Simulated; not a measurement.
Consider the following.

```yaml
crystal:
  lattice:
    - [0.00000, 2.88084, 2.85203]
    - [2.88084, 0.00000, 2.85203]
    - [2.88084, 2.88084, 0.00000]
  atoms:
    - { symbol: Ge, position: [0.00000, 0.00000, 0.00000] }
    - { symbol: Ge, position: [0.25000, 0.25000, 0.25000] }
```

No spin polarisation.

All numbers come from PBE, PAW, 420 eV (without spin-orbit coupling). Settings: 14×14×14 k-points, 0.05 eV Fermi–Dirac smearing.

Predict the pressure and space group.

The pressure (mean of the normal stresses, compression positive) is 0.6 GPa and the space group comes out as I4_1/amd (No. 141).

The cells carry an imposed strain or load. No phonon test of stability was made. The cell was made from Ge in the diamond structure (space group Fd-3m, No. 227) by this change: uniaxial strain ε_zz = −1.00 %.
